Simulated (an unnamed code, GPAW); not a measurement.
An unnamed-code input for a self-consistent single point of SnAu (P6_3/mmc, 4 atoms in the cell) (DFT, LDA (PW92), plane waves, PAW files made with PBE):

Unnamed-code input:
```yaml
# SnAu
crystal:
  lattice:
    - [4.269108, 0.000000, 0.000000]
    - [-2.134554, 3.697157, 0.000000]
    - [0.000000, 0.000000, 5.476090]
  atoms:
    - { symbol: Sn, position: [0.666667, 0.333333, 0.750000] }
    - { symbol: Sn, position: [0.333333, 0.666667, 0.250000] }
    - { symbol: Au, position: [0.000000, 0.000000, 0.500000] }
    - { symbol: Au, position: [0.000000, 0.000000, 0.000000] }
kpoints:
  mp_grid: { grid: [9, 9, 6] }
hamiltonian:
  xc: lda
  pseudopotentials: { paw: { folder: ./paw }, kind: paw }
scf:
  occupations: { method: fermi_dirac, width: 0.1 eV }
output:
  forces: true
  eigenvalues: true
  stress: true
```

Translate this input to GPAW.

This is the input that was run; spellings and numerical settings could be chosen otherwise.

```python
from ase import Atoms
from ase.units import GPa
from gpaw import GPAW, PW, FermiDirac

atoms = Atoms(['Sn', 'Sn', 'Au', 'Au'],
              cell=[[4.269108, 0.000000, 0.000000],
                    [-2.134554, 3.697157, 0.000000],
                    [0.000000, 0.000000, 5.476090]],
              scaled_positions=[[0.666667, 0.333333, 0.750000],
                                [0.333333, 0.666667, 0.250000],
                                [0.000000, 0.000000, 0.500000],
                                [0.000000, 0.000000, 0.000000]],
              pbc=True)

calc = GPAW(mode=PW(550),
            xc='LDA',
            kpts={'size': (9, 9, 6), 'gamma': True},
            occupations=FermiDirac(0.1),
            nbands=-8,
            convergence={'forces': 0.001},
            symmetry={'symmorphic': False, 'tolerance': 0.0005},
            maxiter=150,
            txt='-')

atoms.calc = calc

energy = atoms.get_potential_energy()
print('Energy (eV):', round(energy, 6))
forces = atoms.get_forces()
print('Forces (eV/Ang):')
print(forces.round(5))
stress = atoms.get_stress()
print('Stress (GPa, Voigt):', (stress / GPa).round(4))
```

Basis, cutoffs, solver keys and any potentials are the target program's own. This input uses DFT LDA (Perdew-Wang 92), plane waves, GPAW PAW datasets LDA (gpaw-data 1.0.1). LDA parametrisations can differ slightly between programs. Both were run: pressure 1.51 GPa in the unnamed code and 1.74 in GPAW. The unnamed code's pressure is the one without its finite-basis correction.

On the unnamed code: the starting cell comes from a database of computed structures (which also holds hypothetical and non-ambient phases and stackings), without a prior relaxation at this level. Its lattice was rescaled by a random factor within 2.5 % of one. For this run, on top of that: lattice scaled by 0.98.

On GPAW: the starting cell comes from a database of computed structures (which also holds hypothetical and non-ambient phases and stackings), without a prior relaxation at this level. Its lattice was rescaled by a random factor within 2.5 % of one. For this run, on top of that: lattice scaled by 0.98.
